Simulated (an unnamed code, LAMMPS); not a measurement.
Ge well of 16 atomic layers along [001] in random Si0.2Ge0.8, interfaces one step of a layer

Cell 17.11 × 17.11 × 57.50 Å, Si77Ge643, 720 atoms. Prepared with Tersoff's 1989 multicomponent potential (SiCGe.tersoff) run with LAMMPS: minimisation of the atoms in this fixed cell, which is stretched for the potential (pressure -3.2 GPa). 

That structure was relaxed on in the same fixed cell with PBE, support functions at accuracy medium on the grid of 370 eV (unnamed code). Basis: localised support functions (accuracy medium) on a full density matrix. k-points: zone centre alone; occupations: Fermi-Dirac, 0.010 eV; spin polarisation not allowed. Scalar-relativistic, no spin-orbit coupling.

What does DFT change in the classical structure?

The energy falls by 0.3 meV an atom over 3 steps; atoms move by 0.025 Å root mean square, 0.05 Å at most.
```csv
quantity,classical minimum,after DFT steps
4-fold atoms (%),100.0,100.0
spread of bond angles (°),0.7,0.9
```
